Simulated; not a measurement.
Consider ZnF2 in the rutile structure (space group P4_2/mnm, No. 136; a = 4.717 Å, c = 3.129 Å). Axes: x, y, z lie along a, b, c of the conventional cell.

Now apply this change: uniaxial strain ε_zz = −3.00 %, all other strain components held at zero; the atoms relax in the strained cell.

Computed with PBEsol, PAW, 420 eV (without spin-orbit coupling).

Base, band edges from the VBM (valence, conduction): A -0.81, 8.06; M -0.32, 6.99; R -0.04, 8.76; X -0.38, 6.06; Z -1.21, 8.24; Γ 0.00, 3.45 eV.

Give the band edges at the high-symmetry points of the new zone, measured from its valence-band maximum.


| point | valence edge (eV) | conduction edge (eV) |
|---|---|---|
| Γ | 0.00 | 3.52 |
| X | -0.40 | 6.15 |
| M | -0.33 | 7.14 |
| Z | -1.17 | 8.53 |
| R | -0.05 | 9.04 |
| A | -0.87 | 8.20 |

The gap is 3.52 eV, direct at Γ.

Whether these cells are dynamically stable was not tested.
